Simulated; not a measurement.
## Pressure series in CsPbI3

Start from CsPbI3 in the cubic perovskite structure (space group Pm-3m, No. 221).

```cif
data_CsI3Pb
_chemical_formula_sum 'Cs1 Pb1 I3'
_space_group_name_H-M_alt 'Pm-3m'
_space_group_IT_number 221
_space_group_name_Hall '-P 4 2 3'
_cell_length_a 6.39047
_cell_length_b 6.39047
_cell_length_c 6.39047
_cell_angle_alpha 90.000
_cell_angle_beta 90.000
_cell_angle_gamma 90.000
loop_
_atom_site_label
_atom_site_type_symbol
_atom_site_symmetry_multiplicity
_atom_site_Wyckoff_symbol
_atom_site_fract_x
_atom_site_fract_y
_atom_site_fract_z
_atom_site_occupancy
Cs1 Cs 1 a 0.00000 0.00000 0.00000 1
Pb1 Pb 1 b 0.50000 0.50000 0.50000 1
I1 I 3 c 0.00000 0.50000 0.50000 1
```

Cell and atoms are relaxed at each pressure.

Levels (PAW): PBE (420 eV, without spin-orbit coupling); PBEsol (420 eV, scalar-relativistic without spin-orbit coupling).

The base cell above is that of PBE; each level relaxes its own structures.

```json
[
 {"case": "pressure −2 GPa", "lattice parameter a, PBE": "13.070 bohr", "lattice parameter a, PBEsol": "___"},
 {"case": "pressure −1 GPa", "lattice parameter a, PBE": "12.415 bohr", "lattice parameter a, PBEsol": "12.075 bohr"},
 {"case": "pressure 1.8 GPa", "lattice parameter a, PBE": "11.691 bohr", "lattice parameter a, PBEsol": "___"},
 {"case": "pressure 4.2 GPa", "lattice parameter a, PBE": "11.352 bohr", "lattice parameter a, PBEsol": "___"},
 {"case": "pressure 9 GPa", "lattice parameter a, PBE": "10.917 bohr", "lattice parameter a, PBEsol": "10.784 bohr"},
 {"case": "pressure 18 GPa", "lattice parameter a, PBE": "10.430 bohr", "lattice parameter a, PBEsol": "___"},
 {"case": "pressure 30 GPa", "lattice parameter a, PBE": "10.031 bohr", "lattice parameter a, PBEsol": "9.954 bohr"},
 {"case": "pressure 45 GPa", "lattice parameter a, PBE": "9.700 bohr", "lattice parameter a, PBEsol": "9.637 bohr"},
 {"case": "pressure 60 GPa", "lattice parameter a, PBE": "9.459 bohr", "lattice parameter a, PBEsol": "9.404 bohr"}
]
```

Task: Complete the table.

Result: 
- pressure −2 GPa, lattice parameter a, PBEsol: 12.518 bohr
- pressure 1.8 GPa, lattice parameter a, PBEsol: 11.478 bohr
- pressure 4.2 GPa, lattice parameter a, PBEsol: 11.180 bohr
- pressure 18 GPa, lattice parameter a, PBEsol: 10.332 bohr

PBE lies above PBEsol in every row, by 0.056 bohr to 0.552 bohr. They put the cases in the same order.

A case with no gap was solved on a k-mesh chosen for an insulator, which is coarse for it. Load acts through the strain it causes; cell and atoms are relaxed under it. No phonon test of stability was made. Competing high-pressure phases were not computed. The final runs are not spin-polarised. Many cubic perovskites are stable only at high temperature; tilts and polar distortions were not tested. This is not the structure that CsPbI3 has at room temperature and ambient pressure.
